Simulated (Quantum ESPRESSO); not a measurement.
## Several settings converged on VRu (P4mm, 2 atoms in the cell)

```xyz
2
Lattice="3.0118 0.0000 0.0000 0.0000 3.0118 0.0000 0.0000 0.0000 3.0118" Properties=species:S:1:pos:R:3 pbc="T T T"
V      1.5059     1.5059     1.5559
Ru     0.0000     0.0000     0.0000
```
Moments meant for the start (each program seeds them in its own way; μB, in the order of the atoms V Ru): 2.0 0.0.

Base method: LDA (PZ), GBRV 1.5 ultrasoft (LDA) pseudopotentials (plane waves; Quantum ESPRESSO 7.5).

Base settings: ecutwfc = 50 Ry; ecutrho = 400 Ry; occupations = smearing; smearing = gauss; degauss = 0.0073499 Ry; nspin = 2; potentials = {V: v_lda_v1.4.uspp.F.UPF, Ru: ru_lda_v1.2.uspp.F.UPF}; K_POINTS = automatic 4 4 4 0 0 0; conv_thr = 1e-09 Ry; mixing_beta = 0.4.

The count of work is k-points × plane waves × bands × iterations; it is no time. Core times come from one kind of shared machine, to one figure; runs under 30 s give none.

**The cutoff for other potential files**

Moved along: ecutrho.

The second cell is the first with its lattice scaled by 0.98.

The mesh stays at the base's, so the ladder's end is converged at best in this setting alone.

Only quantities that move along the ladder and can be compared are tabulated.

```tsv
ecutwfc	free energy less the last step's (meV/atom)	energy of the compressed cell less the first (meV/atom)	pressure (GPa)	largest difference of a force vector from the last step's (eV/Å)	net moment (μB/atom)	count of work / last
22 Ry	3360.95	-262.69	-227.93	0.231	0.230	0.11
35 Ry	10.93	-45.53	-17.14	0.001	0.200	0.21
42 Ry	5.22	-45.57	-16.17	0.001	0.200	0.29
75 Ry	1.69	-45.73	-16.13	0.000	0.200	0.69
100 Ry	0.00	-45.76	-16.20	0.000	0.200	1.0
```

Coarsest ecutwfc that holds the free energy within 2 meV/atom: not settled: the last two steps still differ by 1.7 meV/atom, over half the tolerance, so the ladder does not show it.

Coarsest ecutwfc that holds the energy of the compressed cell less the first within 0.5 meV/atom of the last step, with all finer ones: 35 Ry, at 0.21 of the last step's count of work; the step before is off by 220 meV/atom.

Coarsest ecutwfc that holds the net moment within 0.02 μB/atom of the last step, with all finer ones: 35 Ry, at 0.21 of the last step's count of work; the step before is off by 0.030 μB/atom.

At the lowest cutoff the pressure lies 212 GPa under the last step's, the usual sign of Pulay stress in an incomplete plane-wave basis.

**The density cutoff**

The second cell is the first with its lattice scaled by 0.98.

The mesh stays at the base's, so the ladder's end is converged at best in this setting alone.

Only quantities that move along the ladder and can be compared are tabulated.

```csv
ecutrho,free energy less the last step's (meV/atom),energy of the compressed cell less the first (meV/atom),pressure (GPa),core time / last (rough)
100 Ry,-5.78,-45.98,-15.81,–
150 Ry,0.05,-45.76,-16.18,–
200 Ry,0.01,-45.76,-16.18,–
250 Ry,-0.01,-45.68,-16.18,0.4
300 Ry,0.05,-45.74,-16.18,–
400 Ry,0.00,-45.71,-16.18,–
500 Ry,-0.01,-45.70,-16.18,0.5
600 Ry,-0.01,-45.71,-16.18,0.9
800 Ry,0.00,-45.71,-16.18,1
```

Coarsest ecutrho that holds the free energy within 1 meV/atom of the last step, with all finer ones: 150 Ry; the step before is off by 5.8 meV/atom.

Coarsest ecutrho that holds the pressure within 0.05 GPa of the last step, with all finer ones: 150 Ry; the step before is off by 0.36 GPa.

Coarsest ecutrho that holds the energy of the compressed cell less the first within 0.2 meV/atom of the last step, with all finer ones: 150 Ry; the step before is off by 0.27 meV/atom.

The energy difference between the two cells stays within 1 meV/atom of the last step's from 100 Ry on, the total only from 150 Ry on: much of the error is common to both cells and cancels.

On the base run: the starting cell comes from a database of computed structures (which also holds hypothetical and non-ambient phases and stackings), without a prior relaxation at this level. Its lattice was rescaled by up to half a per cent. One atom was moved a little off its site on purpose. The moments shrank to a small part of their start, a low-spin state that need not be the lowest. In the base run, with a pressure of about -16 GPa the cell is away from its equilibrium volume at this level. Without a gap this mesh is coarse (it stands for a supercell whose shortest vector is 12 Å).
